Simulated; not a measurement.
Consider a (110) superlattice of 2 layers of AlAs and 8 of GaAs (both in the zinc blende type), in-plane lattice that of Ge; the cell holds Al2As10Ga8; the substrate's cell, relaxed on its own mesh, departs from cubic by 0.3 %.

Methods: PBE (plane waves to 420 eV, PAW); HSE06 (plane waves to 420 eV, PAW). Geometries and values that name no level are of the first. No spin–orbit coupling; PBE gaps are too small against experiment. Its k-point mesh 8×6×2, Fermi–Dirac width 0.01 eV. HSE06 ran on meshes of its own (4×3×1); its edges and gaps are taken over the mesh and over extra points off it, mostly where PBE has its edges.

Q: Predict its period and gap.

A: The period is 20.26 Å, the in-plane lattice vector is 4.078 Å and the strain of bulk AlAs held on this lattice, in plane and along the normal comes out as +0.66 and +0.39 %, then -0.26 %. The strain of bulk GaAs held on this lattice, in plane and along the normal is +0.37 and +0.09 %, then -0.12 % and the PBE gap of the superlattice over the mesh and listed points off it comes out as 0.41 eV. The HSE06 gap of the superlattice over the mesh and listed points off it is 1.25 eV.
